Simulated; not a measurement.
## hypothetical diamond Ti with two functionals, 6 layers

Base system: Ti in the diamond structure (space group Fd-3m, No. 227; a = 5.679 Å; a hypothetical phase, not in the database extracts checked). Axes: x, y, z lie along the cube axes.

(Cell as relaxed with PBE.)

Levels (PAW): PBE (420 eV, no spin-orbit coupling); PBEsol (420 eV, scalar-relativistic without spin-orbit coupling).

Each level relaxes its own structure.

```json
[
 {"base": "volume per atom", "PBE": "22.90 Å³", "PBEsol": "21.01 Å³"},
 {"base": "lattice parameter a", "PBE": "567.9 pm", "PBEsol": "551.9 pm"},
 {"base": "band gap", "PBE": "zero", "PBEsol": "zero"}
]
```

One thing is altered: a free-standing slab of 6 layers (12 atoms, 2 a layer) is cut normal to [110], with 15 Å of vacuum and the in-plane cell held at bulk.

| quantity | PBE | PBEsol |
|---|---|---|
| band gap | zero | zero |
| shortest interatomic distance | 226.3 pm | 217.0 pm |

PBE's shortest interatomic distance lies 9.36 pm above PBEsol's (4.3 %); the two agree on the band gap. The atoms of both slabs relax far from their diamond sites, and the outermost ones shift clearly further along the surface with PBEsol. The distances thus belong to two different atomic arrangements, and their difference is not that of one bond in the same structure. Neither level is exact; PBEsol is the comparison here, not a measurement.

Whether these cells are dynamically stable was not tested. The final runs are not spin-polarised. Ti has a high density of states at the Fermi level and may be magnetic at this level.
